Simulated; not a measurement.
SrTe, response to strain

The parent structure is SrTe in the rock salt structure (space group Fm-3m, No. 225; a = 6.607 Å). Axes: x, y, z lie along the cube axes.

Strains are applied to the cell and any free atomic positions relax; under biaxial strain the out-of-plane vector relaxes too; under stress the whole cell relaxes.

Levels (PAW): PBEsol (420 eV, without spin-orbit coupling); r2SCAN (500 eV, without spin-orbit coupling); HSE06 (420 eV, no SOC).

Band gaps by level, all at the geometries relaxed with PBEsol:

| case | PBEsol | r2SCAN | HSE06 |
|---|---|---|---|
| base | 1.57 eV | 2.06 eV | 2.37 eV |
| biaxial strain +1.62 %, plane normal [001], relaxed out of plane | 1.62 eV | 2.11 eV | 2.43 eV |
| biaxial strain −3.23 %, plane normal [111], relaxed out of plane | 1.34 eV | 1.82 eV | ___ |
| biaxial strain +4.22 %, plane normal [111], relaxed out of plane | 1.42 eV | 1.89 eV | 2.21 eV |
| uniaxial strain ε_xx = −0.58 % | 1.55 eV | 2.03 eV | 2.35 eV |
| uniaxial stress, 3 GPa compression along z | 1.46 eV | 1.94 eV | ___ |
| tensor shear ε_yz = +0.46 % | 1.55 eV | 2.03 eV | 2.35 eV |

Problem. Some entries are withheld; estimate them.

Solution. 
- biaxial strain −3.23 %, plane normal [111], relaxed out of plane, HSE06: 2.13 eV
- uniaxial stress, 3 GPa compression along z, HSE06: 2.26 eV

Single points use the geometry relaxed with PBEsol. HSE06 gaps are upper bounds (no full band path). Spin-orbit coupling, missing from the scalar runs, can matter with Te. Beyond what the load breaks, stability against distortions was not tested.
